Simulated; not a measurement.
Starting structure for Co on the 1x1 (111) surface of fcc Ag, one in a 2x2 cell, started at the site 'hollow Ag-Ag-Ag over Ag at depth 4.7 Å'.

```
CELL_PARAMETERS angstrom
      5.86677     0.00000     0.00000
     -2.93338     5.08077     0.00000
      0.00000     0.00000    26.50000
ATOMIC_POSITIONS crystal
  Ag 0.16667 0.33333 0.36572
  Ag 0.16667 0.83333 0.36572
  Ag 0.66667 0.33333 0.36572
  Ag 0.66667 0.83333 0.36572
  Ag 0.33333 0.16667 0.45551
  Ag 0.33333 0.66667 0.45551
  Ag 0.83333 0.16667 0.45551
  Ag 0.83333 0.66667 0.45551
  Ag 0.00000 0.00000 0.54449
  Ag 0.00000 0.50000 0.54449
  Ag 0.50000 0.00000 0.54449
  Ag 0.50000 0.50000 0.54449
  Ag 0.16667 0.33333 0.63428
  Ag 0.16667 0.83333 0.63428
  Ag 0.66667 0.33333 0.63428
  Ag 0.66667 0.83333 0.63428
  Co 0.33333 0.16667 0.71730
```

Computed with PBE (plane waves to 420 eV, PAW).

Model: 17-atom slab, 7.1 Å thick at the start under the adsorbate (thin: gaps and levels are the slab's own), 6x6x1 mesh, Fermi-Dirac 0.1 eV, dipole correction, 8 atoms held, the rest relaxed; held to the start's symmetry, so lower structures may exist; spin-polarised, no spin-orbit, no U, no dispersion correction. Held atoms (counted from 1): 1, 2, 3, 4, 5, 6, 7, 8.

Q: Which atoms move most when this structure relaxes, how far, and what energy is gained?

A: the energy falls by 0.17 eV. The run ends with a moment of 2.1 μB a cell. At the end it is bonded to 3 Ag. In PBE it is, or lies within 0.03 eV of, the lowest of the starts that converged. Moves over a fifth of the largest (Å, atoms counted from 1):

```json
[
 {"atom": "Co17", "Δx": "0.00", "Δy": "0.00", "Δz": "-0.29"},
 {"atom": "Ag16", "Δx": "0.00", "Δy": "0.00", "Δz": "0.08"}
]
```

Path of the relaxation:

```csv
step,E − E_final (eV),largest force component (eV/Å)
1,0.166,1.018
2,0.015,0.363
3,0.005,0.211
4,0.000,0.030
5,0.000,0.007
```
